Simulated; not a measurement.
## Antifluorite Li₂S

Calculation: PBE0-D3(BJ) (plane waves, PAW).

Run with plane-wave cutoff 460 eV, 8×8×8 k mesh, Fermi–Dirac smearing 0.01 eV, scalar-relativistic PAW data made under PBE.

Cell (relaxed at this level):

```yaml
crystal:
  lattice:
    - [0.00000, 2.76717, 2.76717]
    - [2.76717, 0.00000, 2.76717]
    - [2.76717, 2.76717, 0.00000]
  atoms:
    - { symbol: Li, position: [0.25000, 0.25000, 0.25000] }
    - { symbol: Li, position: [0.75000, 0.75000, 0.75000] }
    - { symbol: S, position: [0.00000, 0.00000, 0.00000] }
```

```json
{
 "bulk modulus B0": "49.7 GPa",
 "band_gap": "4.97 eV (on the SCF k mesh) (indirect)",
 "smallest_direct_gap_on_the_k_points_sampled": "6.51 eV",
 "pressure derivative B′ of the bulk modulus": "3.9"
}
```

Static lattice: no zero-point or thermal effects.

Computing time: around 7 core-minutes (rough).
